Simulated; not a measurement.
**Te, element substitutions**

The parent structure is Te (space group P3_121, No. 152; made of chains).

```xyz
3
Lattice="4.6241 0.0000 0.0000 -2.3121 4.0046 0.0000 0.0000 0.0000 5.9034" Properties=species:S:1:pos:R:3 pbc="T T T"
Te     1.1715     0.0000     1.9678
Te    -0.5858     1.0146     3.9356
Te     1.7263     2.9900     0.0000
```

Each row replaces one element on all its sites; cell and atoms are relaxed.

Computed with plane-wave PAW DFT at the r2SCAN level (unnamed code 500 eV), scalar-relativistic without spin-orbit coupling.

```json
[
 {"variant": "base", "shortest interatomic distance": "2.827 Å", "density": "5.81 g/cm³"},
 {"variant": "Te → Ir", "shortest interatomic distance": "2.551 Å", "density": "19.22 g/cm³"},
 {"variant": "Te → Pt", "shortest interatomic distance": "2.604 Å", "density": "18.36 g/cm³"},
 {"variant": "Te → Ge", "shortest interatomic distance": "2.681 Å", "density": "6.26 g/cm³"}
]
```

Whether these cells are dynamically stable was not tested. As relaxed here, Ir, Pt and Ge are hypothetical phases, not in the database extracts checked. The final runs are not spin-polarised. Ir (to Pm-3m), Pt (to Pm-3m) and Ge (to Pm-3m) changed shape or symmetry markedly on relaxing and may have left the parent's structure type. No dispersion term is included, though the crystal is made of layers, chains or molecules, so its spacings can come out too wide.
